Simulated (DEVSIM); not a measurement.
Structure: Au/Ta2O5/n-In0.53Ga0.47As capacitor, at 300 K.

```csv
layer (left to right),material,thickness (nm),Nd (cm⁻³)
1,Ta2O5,14.0,-
2,In0.53Ga0.47As,5800,9.4e15
```

Metal gate on the left, work function 5.1 eV. Fixed charge at the semiconductor interface 6.7e10 cm⁻² (in units of +e); interface traps 2.7e11 cm⁻² eV⁻¹, uniform in energy, neutral level at 0.5 of the gap above the valence band.

Constants are typed, rounded textbook-type inputs, not results; the design itself was drawn at random and stands for no fabricated device. Values at 300 K.

```
parameter      Ta2O5  In0.53Ga0.47As
-------------  -----  --------------
gap (eV)         4.4            0.74
affinity (eV)    3.3            4.51
permittivity      24            13.9
Nc (cm⁻³)          -          2.1e17
Nv (cm⁻³)          -          7.7e18
```

DEVSIM, 1D Poisson equation in equilibrium, Boltzmann statistics, complete ionisation; no quantum confinement or tunnelling. Metal contacts follow the ideal Schottky-Mott rule: no Fermi-level pinning, no interface dipoles.

Problem. Give the band bending (positive: bands bend down) and minority sheet density.

Solution. 
| Vg (V) | ψs (V) | minority carriers (cm⁻²) |
|---|---|---|
| -0.35 | -0.658 | 1.5e12 |
| -0.2 | -0.613 | 4.8e11 |
| -0.05 | -0.516 | 2.2e10 |
| 0.1 | -0.376 | 1.2e8 |
| 0.25 | -0.236 | < 1e8 |
| 0.4 | -0.097 | < 1e8 |
| 0.55 | 0.031 | < 1e8 |
